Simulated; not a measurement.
Consider a 64-atom cell of (Al,Y)N started in the wurtzite structure, site fractions Al 0.969, Y 0.031, short-range order -0.03 in the first shell of the mixed sites (0 is random, a negative value favours unlike neighbours), space group Pm at the end. Its start:

```yaml
crystal:
  lattice:
    - [6.30050, 0.00000, 0.00000]
    - [0.00000, 10.91342, 0.00082]
    - [0.00000, 0.00076, 10.07513]
  atoms:
    - { symbol: Al, position: [0.00000, 0.16597, 0.99912] }
    - { symbol: Al, position: [0.00000, 0.16709, 0.49749] }
    - { symbol: Al, position: [0.50000, 0.15907, 0.99263] }
    - { symbol: Al, position: [0.50000, 0.16455, 0.50718] }
    - { symbol: Al, position: [0.24341, 0.42007, 0.99406] }
    - { symbol: Al, position: [0.24841, 0.41853, 0.50668] }
    - { symbol: Al, position: [0.00000, 0.66857, 0.99882] }
    - { symbol: Al, position: [0.00000, 0.66772, 0.49924] }
    - { symbol: Al, position: [0.75659, 0.42007, 0.99406] }
    - { symbol: Al, position: [0.75159, 0.41853, 0.50668] }
    - { symbol: Al, position: [0.50000, 0.66780, 0.99834] }
    - { symbol: Al, position: [0.50000, 0.66725, 0.49841] }
    - { symbol: Al, position: [0.24865, 0.91530, 0.99828] }
    - { symbol: Al, position: [0.25026, 0.91610, 0.49912] }
    - { symbol: Al, position: [0.75135, 0.91530, 0.99828] }
    - { symbol: Al, position: [0.74974, 0.91610, 0.49912] }
    - { symbol: Al, position: [0.24818, 0.07603, 0.24770] }
    - { symbol: Al, position: [0.24719, 0.08183, 0.74906] }
    - { symbol: Al, position: [0.75181, 0.07603, 0.24770] }
    - { symbol: Al, position: [0.75281, 0.08183, 0.74906] }
    - { symbol: Y, position: [0.50000, 0.32897, 0.24462] }
    - { symbol: Al, position: [0.50000, 0.33333, 0.75144] }
    - { symbol: Al, position: [0.24468, 0.58853, 0.24739] }
    - { symbol: Al, position: [0.24975, 0.58577, 0.74898] }
    - { symbol: Al, position: [0.00000, 0.33871, 0.24694] }
    - { symbol: Al, position: [0.00000, 0.33198, 0.74976] }
    - { symbol: Al, position: [0.75532, 0.58853, 0.24739] }
    - { symbol: Al, position: [0.75025, 0.58577, 0.74898] }
    - { symbol: Al, position: [0.50000, 0.83324, 0.24779] }
    - { symbol: Al, position: [0.50000, 0.83394, 0.74846] }
    - { symbol: Al, position: [0.00000, 0.83320, 0.24988] }
    - { symbol: Al, position: [0.00000, 0.83340, 0.74801] }
    - { symbol: N, position: [0.00000, 0.16722, 0.19107] }
    - { symbol: N, position: [0.00000, 0.16624, 0.68705] }
    - { symbol: N, position: [0.50000, 0.13875, 0.17794] }
    - { symbol: N, position: [0.50000, 0.16461, 0.69626] }
    - { symbol: N, position: [0.22552, 0.43004, 0.17984] }
    - { symbol: N, position: [0.24841, 0.41803, 0.69581] }
    - { symbol: N, position: [0.00000, 0.67226, 0.18819] }
    - { symbol: N, position: [0.00000, 0.66758, 0.68794] }
    - { symbol: N, position: [0.77448, 0.43004, 0.17984] }
    - { symbol: N, position: [0.75159, 0.41803, 0.69581] }
    - { symbol: N, position: [0.50000, 0.66770, 0.18860] }
    - { symbol: N, position: [0.50000, 0.66780, 0.68782] }
    - { symbol: N, position: [0.24709, 0.91214, 0.18807] }
    - { symbol: N, position: [0.24988, 0.91619, 0.68807] }
    - { symbol: N, position: [0.75291, 0.91214, 0.18807] }
    - { symbol: N, position: [0.75012, 0.91619, 0.68807] }
    - { symbol: N, position: [0.25095, 0.08317, 0.43920] }
    - { symbol: N, position: [0.24544, 0.08102, 0.93715] }
    - { symbol: N, position: [0.74905, 0.08317, 0.43920] }
    - { symbol: N, position: [0.75456, 0.08102, 0.93715] }
    - { symbol: N, position: [0.50000, 0.33309, 0.46610] }
    - { symbol: N, position: [0.50000, 0.33223, 0.94539] }
    - { symbol: N, position: [0.24948, 0.58377, 0.43944] }
    - { symbol: N, position: [0.24993, 0.58665, 0.93704] }
    - { symbol: N, position: [0.00000, 0.33506, 0.44027] }
    - { symbol: N, position: [0.00000, 0.33102, 0.93671] }
    - { symbol: N, position: [0.75052, 0.58377, 0.43944] }
    - { symbol: N, position: [0.75007, 0.58665, 0.93704] }
    - { symbol: N, position: [0.50000, 0.83366, 0.43813] }
    - { symbol: N, position: [0.50000, 0.83419, 0.93807] }
    - { symbol: N, position: [0.00000, 0.83402, 0.43982] }
    - { symbol: N, position: [0.00000, 0.83337, 0.93678] }
```

Computed with PBE (plane waves to 420 eV, PAW). Spin–orbit coupling is left out; PBE gaps are too small against experiment. Its k-point mesh 3×2×2, Fermi–Dirac width 0.01 eV.

Question: Predict the alloy's volume, bond lengths and gap.

Answer: 
```
Quantity                                                                                Value
----------------------------------------------  ---------------------------------------------
volume per atom                                                                      10.85 Å³
Al–N bonds                                      1.911 Å on average, from 1.864 to 1.975 (124)
N–Y: four bonds and an unbonded N at 3.026 Å      2.341 Å on average, from 2.146 to 3.026 (5)
PBE gap over the mesh and listed points off it                                        3.68 eV
```
